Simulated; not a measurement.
## Ag: uniaxial strain ε_xx = +4.92 %

Start from Ag in the fcc (Cu type) structure (space group Fm-3m, No. 225; a = 4.1483 Å; relaxed with 0.1 eV smearing). Axes: x, y, z lie along the cube axes.

One thing is altered: uniaxial strain ε_xx = +4.92 %, all other strain components held at zero, atoms relaxed at fixed cell.

The values are results of PBE (plane waves to 420 eV, PAW, no spin-orbit coupling), not measurements. k-mesh 27×27×27 (Γ-centred); smearing 0.1 eV (Fermi–Dirac).

The volume per atom goes up by 0.878 Å³ to 18.72 Å³ and the space group changes from Fm-3m (No. 225) to I4/mmm (No. 139). The energy goes up by 13 meV/atom and the pressure (mean of the normal stresses, compression positive) goes from zero to -3.7 GPa. The band gap is still zero and the stress (xx, yy, zz, yz, xz, xy; compression positive) amounts to (-4.6, -3.3, -3.3, 0.0, 0.0, 0.0) GPa.

Final structure:

```xyz
1
Lattice="0.0000 2.0742 2.0742 2.1762 0.0000 2.0742 2.1762 2.0742 0.0000" Properties=species:S:1:pos:R:3 pbc="T T T"
Ag     0.0000     0.0000     0.0000
```

Whether these cells are dynamically stable was not tested.

The program is an electronic-structure code.
